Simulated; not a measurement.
A calculation on AgSbTe2 (R-3m, No. 166, 4 atoms in the primitive cell, a and c given for the hexagonal cell of 12 atoms; start mp-12360) returned lattice constant a 4.338 Å, lattice parameter c 20.879 Å, equilibrium volume per atom 28.35 Å³/atom.

Task: Which level of theory produced these numbers?
(A) r²SCAN+rVV10
(B) r²SCAN
(C) PBE-D3(BJ)
(D) PBEsol

Result: B, r²SCAN

The others give: r²SCAN+rVV10 4.312 Å, 20.705 Å, 27.78 Å³/atom; PBE-D3(BJ) 4.290 Å, 20.457 Å, 27.17 Å³/atom; PBEsol 4.278 Å, 20.392 Å, 26.94 Å³/atom.

Unless a cell is named, each level is at its own relaxed cell (PBE-D3(BJ) 27.17, PBEsol 26.94, r²SCAN 28.35, r²SCAN+rVV10 27.78 Å³/atom).

Caveats: the relaxation could not lower the start's symmetry, so the cell can be a saddle point above a distorted one (r²SCAN+rVV10, PBE-D3(BJ), PBEsol, r²SCAN). The program's density-functional and Hartree–Fock values are scalar-relativistic unless marked +SOC, with PAW data made under PBE.

A start named mp-… is a Materials Project structure, which need not be a measured phase.
